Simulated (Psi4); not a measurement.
Psi4 1.11, PBE0/def2-svp, scf_type pk: Zn(Et)(OH) (C[CH2][Zn][OH]), 10 atoms. The geometry is a generated start, not checked to be a minimum at this level.

- task = energy
- method = pbe0
- basis = def2-svp
- memory = 7 GB
- e_convergence = 1e-08
- d_convergence = 1e-07
- guess = auto, which took SAD (default)
- diis_max_vecs = 10 (default)
- scf_initial_accelerator = adiis (default)
- dft_radial_points = 75 (default)
- dft_spherical_points = 302 (default)
- basis functions = 103
- grid points = 216357

```xyz
10

Zn     1.0461     0.6467     0.8967
C      0.3554    -0.6655    -0.4662
C     -0.9987    -0.2797    -1.0492
H      0.2617    -1.6218     0.0485
H      1.0632    -0.8088    -1.2785
H     -0.9467     0.6588    -1.5970
H     -1.7579    -0.1883    -0.2723
H     -1.3299    -1.0546    -1.7457
O      0.9046     1.3324     2.4868
H      1.4022     1.9808     2.9769
```
Charge 0, spin multiplicity 1.

The reference run uses exact four-centre integrals (scf_type = pk). Each setting ran once; only counts and results are compared.

Settings tried, all else as in the reference:
- scf_type = dfdirj+cosx, cosx_radial_points_final = 25, cosx_spherical_points_final = 50
- scf_type = cd, cholesky_tolerance = 0.0001 (default)
- scf_type = mem_df
- scf_type = dfdirj+cosx, cosx_radial_points_final = 75, cosx_spherical_points_final = 302
- scf_type = cd, cholesky_tolerance = 1e-05
- scf_type = dfdirj+cosx
- scf_type = dfdirj+cosx, cosx_radial_points_final = 50, cosx_spherical_points_final = 194
- scf_type = dfdirj+link
- scf_type = dfdirj+snlink
- scf_type = cd, cholesky_tolerance = 0.001
- scf_type = cd, cholesky_tolerance = 1e-06

### Question
Sort the settings: which keep to the reference within 1.0 meV/atom in energy, and which don't?

### Answer
Within it: scf_type = cd, cholesky_tolerance = 1e-06; scf_type = cd, cholesky_tolerance = 1e-05; scf_type = mem_df; scf_type = dfdirj+link; scf_type = dfdirj+snlink. At the edge (between 0.75 and 1.33 times the tolerance): scf_type = dfdirj+cosx, cosx_radial_points_final = 25, cosx_spherical_points_final = 50. Outside: scf_type = cd, cholesky_tolerance = 0.0001 (default); scf_type = dfdirj+cosx; scf_type = dfdirj+cosx, cosx_radial_points_final = 50, cosx_spherical_points_final = 194; scf_type = dfdirj+cosx, cosx_radial_points_final = 75, cosx_spherical_points_final = 302; scf_type = cd, cholesky_tolerance = 0.001.

```tsv
setting	energy against the reference
scf_type = cd, cholesky_tolerance = 1e-06	under 0.001 meV/atom
scf_type = cd, cholesky_tolerance = 1e-05	−0.048 meV/atom
scf_type = mem_df	−0.11 meV/atom
scf_type = dfdirj+link	−0.31 meV/atom
scf_type = dfdirj+snlink	−0.31 meV/atom
scf_type = dfdirj+cosx, cosx_radial_points_final = 25, cosx_spherical_points_final = 50	+0.90 meV/atom
scf_type = cd, cholesky_tolerance = 0.0001 (default)	−1.4 meV/atom
scf_type = dfdirj+cosx	+5.3 meV/atom
scf_type = dfdirj+cosx, cosx_radial_points_final = 50, cosx_spherical_points_final = 194	+6.8 meV/atom
scf_type = dfdirj+cosx, cosx_radial_points_final = 75, cosx_spherical_points_final = 302	+6.9 meV/atom
scf_type = cd, cholesky_tolerance = 0.001	−9.5 meV/atom
```

Total energies are compared; such shifts often cancel in part in energy differences. The DFDIRJ builders fit J, which adds its shift to that of exchange. Psi4 runs the final COSX grid once, on the density of the start grid, so a denser final grid doesn't remove the start grid's error in the density. The small shift of the coarsest final grid is a cancellation of errors, not a sign of accuracy: denser final grids settle near +6.9 meV/atom. No test of the SCF solution's stability was run. Also tried and not ranked: scf_type = direct (same energy as a listed run); scf_type = cd, cholesky_tolerance = 0.01 (possibly another state). The tolerance is a choice made for this comparison.
